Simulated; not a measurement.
Here is the system:

```
CELL_PARAMETERS angstrom
      0.00000     3.02194     3.02194
      3.02194     0.00000     3.02194
      3.02194     3.02194     0.00000
ATOMIC_POSITIONS crystal
  Mg 0.25000 0.25000 0.25000
  Mg 0.75000 0.75000 0.75000
  Si 0.00000 0.00000 0.00000
```

The numbers are results of PBEsol with spin-orbit coupling, rigid bands (plane waves, PAW), not measurements. Condition of this run: hydrostatic pressure 10 GPa (the target of the relaxation). How the cell was made: cell and atoms relaxed with PBEsol, then loaded as said.

Is this a good metal at this level?

No. No gap shows, but r2SCAN opens one on the same cell, so the missing gap may be the functional's error (that test had no spin-orbit coupling). N(E_F) = 0.128 states/eV a cell at 300 K and the Drude plasma energy along the best axis is 0.64 eV, several times under that of a simple or noble metal.
